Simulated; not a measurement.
## A computed series for HgSe: response to strain

Start from HgSe in the zinc blende structure (space group F-43m, No. 216; a = 6.1328 Å). Axes: x, y, z lie along the cube axes.

Strains are applied to the cell and any free atomic positions relax; under biaxial strain the out-of-plane vector relaxes too.

The values are results of PBEsol (PAW, without spin-orbit coupling), not measurements.

Candidates:
(a) biaxial strain −0.83 %, plane normal [111], relaxed out of plane
(b) biaxial strain +2.08 %, plane normal [111], relaxed out of plane
(c) biaxial strain +1.25 %, plane normal [111], relaxed out of plane
(d) biaxial strain +2.50 %, plane normal [111], relaxed out of plane

Notes on the quantities. energy relative to the base: free energy F.

Q: Order them by energy relative to the base, highest first.

A: (d) biaxial strain +2.50 %, plane normal [111], relaxed out of plane (+9.4 meV/atom), (b) biaxial strain +2.08 %, plane normal [111], relaxed out of plane (+6.5 meV/atom), (c) biaxial strain +1.25 %, plane normal [111], relaxed out of plane (+2.4 meV/atom), (a) biaxial strain −0.83 %, plane normal [111], relaxed out of plane (+1.1 meV/atom)

No phonon test of stability was made. All final runs are without spin polarisation.
